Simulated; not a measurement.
## TaS2: pressure 60 GPa

The reference is TaS₂ (space group R3m, No. 160; a = 3.3007 Å, c = 17.8774 Å (hexagonal axes); a cell from a computed database, its experimental status unchecked; layered, stacked along the Cartesian z axis).

One thing is altered: a hydrostatic pressure of 60 GPa.

Level of theory: PBE-D3(BJ) (plane waves to 420 eV, PAW, no SOC), earlier PAW set. Γ-centred 16×16×16 mesh, Fermi–Dirac width 0.05 eV.

The volume per atom drops by 5.98 Å³ to 12.76 Å³ and the density rises by 3.395 g/cm³ to 10.63 g/cm³. The c/a ratio decreases by 0.247, from 5.416 to 5.169 and the shortest interatomic distance decreases by 13.2 pm to 233.3 pm. The band gap is still zero.

Final structure:

```
TaS2
1.0
    1.47456     0.85134     5.08131
   -1.47456     0.85134     5.08131
    0.00000    -1.70267     5.08131
Ta S
1 2
Direct
  0.16642   0.16642   0.16642
  0.60542   0.60542   0.60542
  0.39516   0.39516   0.39516
```

Load acts through the strain it causes; cell and atoms are relaxed under it. Stability against distortions was not tested. No other phases were tried under pressure. All final runs are without spin polarisation. An odd electron count without spin: TaS2. TaS2 has a high density of states at the Fermi level and may be magnetic at this level.

The program is an electronic-structure code.
